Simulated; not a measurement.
The parent structure is CdS in the zinc blende structure (space group F-43m, No. 216; a = 5.927 Å). Axes: x, y, z lie along the cube axes.

One thing is altered: uniaxial strain ε_yy = −3.82 %, all other strain components held at zero, atoms relaxed at fixed cell.

Method: DFT with PBE, PAW potentials and a 420 eV plane-wave cutoff, no SOC, earlier PAW set.

**Question.** Give the band edges at the high-symmetry points of the new zone, measured from its valence-band maximum.

**Answer.** 
| point | valence edge (eV) | conduction edge (eV) |
|---|---|---|
| Γ | 0.00 | 1.05 |
| X | -1.82 | 3.55 |
| P | -2.19 | 5.40 |
| N | -0.73 | 2.92 |
| M | -2.01 | 3.42 |
| S | -1.72 | 3.97 |
| S₀ | -1.72 | 3.97 |
| R | -2.23 | 5.20 |
| G | -2.23 | 5.20 |

The gap is 1.05 eV, direct at Γ.

No phonon test of stability was made. Labels are those of the standard path for the cell's own space group.
